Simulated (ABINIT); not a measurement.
Worked example: self-consistent single point of a (001) slab of Na (cut from a parent of space group no. 229; 6 atoms in the cell) in ABINIT

Method: PBE, norm-conserving pseudopotentials (PseudoDojo nc-sr-05 PBE standard) (plane waves; ABINIT).

This input was run:

```
# Na, PseudoDojo nc-sr-05 PBE standard
pp_dirpath "./"
pseudos "Na.upf"
acell 7.8399370089 7.8399370089 50.1157257977
rprim
         1.0000000000    0.0000000000    0.0000000000
         0.0000000000    1.0000000000    0.0000000000
         0.0000000000    0.0000000000    1.0000000000
natom 6
ntypat 1
znucl 11
typat 1 1 1 1 1 1
xcart
         0.0000000000    0.0000000000   19.0937908346
         3.9199685044    3.9199685044   15.1178096127
         0.0000000000    0.0000000000   27.0459537412
         3.9199685044    3.9199685044   23.0699725194
         0.0000000000    0.0000000000   34.9979161850
         3.9199685044    3.9199685044   31.0219349631
ecut 1197 eV
occopt 7
tsmear 0.272 eV
nband 35
kptopt 1
ngkpt 5 5 1
nshiftk 1
shiftk 0 0 0
nstep 100
toldfe 1.0e-09
diemac 10
prtwf 0
prtden 0
prtvol 1
```

The program printed (abridged):

```
 Symmetries : space group P4/n m m (#129); Bravais tP (primitive tetrag.)

 -outvars: echo values of preprocessed input variables --------
            acell      7.8399370089E+00  7.8399370089E+00  5.0115725798E+01 Bohr
           diemac      1.00000000E+01
             ecut      4.39889425E+01 Hartree
              ixc     -101130
         kptrlatt        5    0    0      0    5    0      0    0    1
          kptrlen      3.91996850E+01
            natom           6
            nband          35
            ngfft          48      48     300
             nkpt           6
            nstep         100
             nsym          16
           ntypat           1
           occopt           7
          spgroup         129
           toldfe      1.00000000E-09 Hartree
           tsmear      9.99581651E-03 Hartree
            typat      1  1  1  1  1  1
             xred     -3.1887964491E-12 -3.1887964491E-12  3.8099400000E-01
                       5.0000000000E-01  5.0000000000E-01  3.0165800000E-01
                      -3.1887964491E-12 -3.1887964491E-12  5.3966800000E-01
                       5.0000000000E-01  5.0000000000E-01  4.6033200000E-01
                      -3.1887964491E-12 -3.1887964491E-12  6.9834200000E-01
                       5.0000000000E-01  5.0000000000E-01  6.1900600000E-01
            znucl       11.00000

== DATASET  1 ==================================================================

 Real(R)+Recip(G) space primitive vectors, cartesian coordinates (Bohr,Bohr^-1):
 R(1)=  7.8399370  0.0000000  0.0000000  G(1)=  0.1275520  0.0000000  0.0000000
 R(2)=  0.0000000  7.8399370  0.0000000  G(2)=  0.0000000  0.1275520  0.0000000
 R(3)=  0.0000000  0.0000000 50.1157258  G(3)=  0.0000000  0.0000000  0.0199538
 Unit cell volume ucvol=  3.0803437E+03 bohr^3
 Angles (23,13,12)=  9.00000000E+01  9.00000000E+01  9.00000000E+01 degrees

 getcut: wavevector=  0.0000  0.0000  0.0000  ngfft=  48  48 300
         ecut(hartree)=     43.989   => boxcut(ratio)=   2.00498

12 -101130 1 -1 1992                          pspcod,pspxc,lmax,lloc,mmax
     nproj     2     2

   3.03278093E+03                                ecore*ucvol(ha*bohr**3)

_setup2: Arith. and geom. avg. npw (full set) are   42925.800   42925.790

--- !BeginCycle
solver: {iscf: 7, nstep: 100, nline: 4, wfoptalg: 0, }
tolerances: {toldfe: 1.00E-09, }
...

     iter   Etot(hartree)      deltaE(h)  residm     vres2
 ETOT  1  -272.76923394994    -2.728E+02 6.831E-01 2.086E+03
 ETOT  2  -274.25655053384    -1.487E+00 9.533E-04 2.325E+03
 ETOT  3  -274.26436852227    -7.818E-03 4.138E-04 1.139E+03
 ETOT  4  -274.26619846578    -1.830E-03 4.396E-04 6.079E+02
 ETOT  5  -274.26732906303    -1.131E-03 3.332E-05 2.704E+02
 ETOT  6  -274.26758743957    -2.584E-04 8.129E-06 1.654E+02
   [... 20 lines left out ...]
 ETOT 27  -274.26785534456    -4.473E-08 5.451E-08 1.519E-02
 ETOT 28  -274.26785535079    -6.228E-09 1.537E-08 2.556E-03
 ETOT 29  -274.26785535239    -1.599E-09 2.317E-08 1.510E-03
 ETOT 30  -274.26785535239    -3.979E-12 2.630E-09 1.181E-04
 ETOT 31  -274.26785535252    -1.252E-10 5.797E-10 6.461E-05

 At SCF step   31, etot is converged :
  for the second time, diff in etot=  1.252E-10 < toldfe=  1.000E-09

 Cartesian components of stress tensor (hartree/bohr^3)
  sigma(1 1)=  6.19845538E-06  sigma(3 2)=  0.00000000E+00
  sigma(2 2)=  6.19845538E-06  sigma(3 1)=  0.00000000E+00
  sigma(3 3)= -7.75522657E-06  sigma(2 1)=  0.00000000E+00

 ----iterations are completed or convergence reached----

 reduced coordinates (array xred) for    6 atoms
      -0.000000000003     -0.000000000003      0.380994000001
       0.499999999997      0.499999999997      0.301658000000
      -0.000000000003     -0.000000000003      0.539667999999
       0.499999999997      0.499999999997      0.460332000001
      -0.000000000003     -0.000000000003      0.698342000000
       0.499999999997      0.499999999997      0.619005999999
 cartesian forces (eV/Angstrom) at end:
    1      0.00000000000000     0.00000000000000    -0.01293944884100
    2     -0.00000000000000    -0.00000000000000    -0.06984269087911
    3      0.00000000000000    -0.00000000000000    -0.02534428561322
    4     -0.00000000000000     0.00000000000000     0.02534428561322
    5     -0.00000000000000     0.00000000000000     0.06984269087911
    6     -0.00000000000000     0.00000000000000     0.01293944884100
 frms,max,avg= 2.5139088E-02 6.9842691E-02   0.000E+00  0.000E+00  0.000E+00 e/A
 length scales=  7.839937008900  7.839937008900 50.115725797700 bohr
              =  4.148715981891  4.148715981891 26.520099884089 angstroms
 Fermi (or HOMO) energy (hartree) =  -0.03718   Average Vxc (hartree)=  -0.13694
 Eigenvalues (hartree) for nkpt=   6  k points:
 kpt#   1, nband= 35, wtk=  0.04000, kpt=  0.0000  0.0000  0.0000 (reduced coord)
  -1.99752   -1.99752   -1.98723   -1.98723   -1.98489   -1.98482   -0.96620   -0.96620
  -0.96547   -0.96547   -0.96547   -0.96547   -0.95567   -0.95567   -0.95566   -0.95566
  -0.95564   -0.95562   -0.95364   -0.95343   -0.95343   -0.95310   -0.95294   -0.95294
  -0.15400   -0.13501   -0.10318   -0.06452   -0.02366    0.01506    0.04501    0.07468
   0.07678    0.13322    0.13763
      occupation numbers for kpt#   1
   2.00000    2.00000    2.00000    2.00000    2.00000    2.00000    2.00000    2.00000
   2.00000    2.00000    2.00000    2.00000    2.00000    2.00000    2.00000    2.00000
   2.00000    2.00000    2.00000    2.00000    2.00000    2.00000    2.00000    2.00000
   2.00000    2.00000    2.00000    1.99989    0.05583    0.00000    0.00000    0.00000
   0.00000    0.00000    0.00000
 prteigrs : prtvol=0 or 1, do not print more k-points.

--- !EnergyTerms
comment             : Components of total free energy in Hartree
kinetic             :  1.66761386762148E+02
hartree             :  4.68002309989168E+02
xc                  : -4.11229639702600E+01
Ewald energy        :  2.39389190645951E+02
psp_core            :  9.84559279450296E-01
local_psp           : -1.01947482737836E+03
non_local_psp       : -8.88023398606633E+01
internal            : -2.74262684532565E+02
'-kT*entropy'       : -5.17081995065766E-03
total_energy        : -2.74267855352516E+02
total_energy_eV     : -7.46320789245626E+03
band_energy         : -5.88695257690892E+01
...

-Cartesian components of stress tensor (GPa)         [Pressure= -4.5521E-02 GPa]
- sigma(1 1)=  1.82364823E-01  sigma(3 2)=  0.00000000E+00
- sigma(2 2)=  1.82364823E-01  sigma(3 1)=  0.00000000E+00
- sigma(3 3)= -2.28166605E-01  sigma(2 1)=  0.00000000E+00

 Calculation completed.
```

The run converged in 31 iterations.

The starting cell comes from a database of computed structures (which also holds hypothetical and non-ambient phases and stackings), without a prior relaxation at this level. The slab is cut from that crystal, and its faces are unrelaxed. Its lattice was rescaled in the plane by a random factor within 2.5 % of one.

Cost on one core of a shared machine: roughly 20 min.
